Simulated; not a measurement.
Zone-centre phonon calculation of MgCu₃ (I4/mmm, 4 atoms in the cell) at several settings

```xyz
4
Lattice="-1.8183 1.8183 3.6462 1.8183 -1.8183 3.6462 1.8183 1.8183 -3.6462" Properties=species:S:1:pos:R:3 pbc="T T T"
Mg     0.0000     0.0000     0.0000
Cu     0.0000     0.0000     3.6462
Cu     0.0000     1.8183     1.8231
Cu     1.8183     0.0000     1.8231
```

Base: PBEsol, default PAW files made with PBE. Its settings: basis.ecutwfc = 30.9 Ry; kpoints.mp_grid.grid = 9 9 9; kpoints.mp_grid.shift = 0.5 0.5 0.5; hamiltonian.xc = pbesol; hamiltonian.pseudopotentials = {kind: paw} (the program's default PAW files); scf.occupations.method = cold; scf.occupations.width = 0.0037 Ry. Starting volume 12.06 Å³ per atom.

Each line gives the change from the base single point and the result:

- kpoints.mp_grid.grid: 9 9 9 → 5 5 5; hamiltonian.xc: pbesol → lda; phonons.method: default → dfpt [DFT, LDA (PW92), plane waves, default PAW files made with PBE]: zone-centre frequencies (cm⁻¹; negative means imaginary) 0, 0, 0, 160, 164, 174, 174, 182, 182, 325, 325, 330.
- hamiltonian.xc: pbesol → lda; scf.convergence.dr2_threshold: default (1e-07 eV in the base single point, 1e-11 eV in the phonon run above) → 0.0001 eV; phonons.method: default → dfpt [DFT, LDA (PW92), plane waves, default PAW files made with PBE]: zone-centre frequencies (cm⁻¹; negative means imaginary) 0, 0, 0, 163, 169, 172, 172, 184, 184, 324, 324, 329.

The starting cell comes from a database of computed structures (which also holds hypothetical and non-ambient phases and stackings), without a prior relaxation at this level. Its lattice was rescaled by a random factor within 2.5 % of one. Spin polarisation is off. In the base run, with a pressure of about 8 GPa the cell is away from its equilibrium volume at this level.

Frequencies belong to this unrelaxed cell. As it is a metal, there is no LO-TO splitting.

Left out of this page: 1 run of the series outside the window shown, repeating another row's setting, or not comparable.

Keys are those of the program.
